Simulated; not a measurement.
## By hand: energy of the reaction between neutral defects in SiC (4H, P6₃mc)

This concerns the energy of the reaction between neutral defects in SiC (4H, P6₃mc). Reaction: cell B + Si (diamond) → cell A. A negative value means that the right-hand side lies lower.

A: a supercell of 72 sites of SiC (4H, P6₃mc) with W off the lattice sites (6 C at 2.20–2.33 Å and 6 Si at 2.24–2.48 Å); spin state with PBE: run without spin.

B: a supercell of 72 sites of SiC (4H, P6₃mc) with W on a Si site (4 C at 2.02 Å); spin state with PBE: net moment 2.0 μB a cell.

The program with PAW potentials; structures come from PBE relaxations, nuclei static, no net charge. The program runs with its default PAW set. Other levels take these structures. The lattices are those relaxed with PBE, so at other levels the solids can be strained, which adds to the spread. Larger cells are relaxed from a start prepared with the learned potential CHGNet, on a coarser mesh till forces fall under 0.03 eV/Å, which some starts already meet. A dispersion term (D3(BJ), or D4 for r2SCAN) was computed beside these levels and is taken off wherever the name lacks it. The runs are scalar-relativistic, without spin-orbit coupling. No search over spin orders was made beyond those shown. Cell A has symmetry P3m1 within 0.02 Å and got no random move, so less symmetric positions, which may lie lower, weren't tried.

Total energies of the cells in eV, at zero smearing width. They compare only within one column; the weights balance every element.

```csv
cell,atoms,weight,PBE,r2SCAN+D4
A: SiC:W_i,73,+1,-42312.69771,-42484.03996
B: SiC:W_Si,72,−1,-41682.27263,-41850.48699
Si (diamond),2,−1/2,-1271.61962,-1278.36436
```

PBE: (-42312.69771) − (-41682.27263) − 1/2 × (-1271.61962) = 5.385 eV.

r2SCAN+D4: (-42484.03996) − (-41850.48699) − 1/2 × (-1278.36436) = 5.629 eV.

What follows from the PBE value: Per mole of the reaction as written, 5.385 eV × 96.485 = 519.6 kJ.
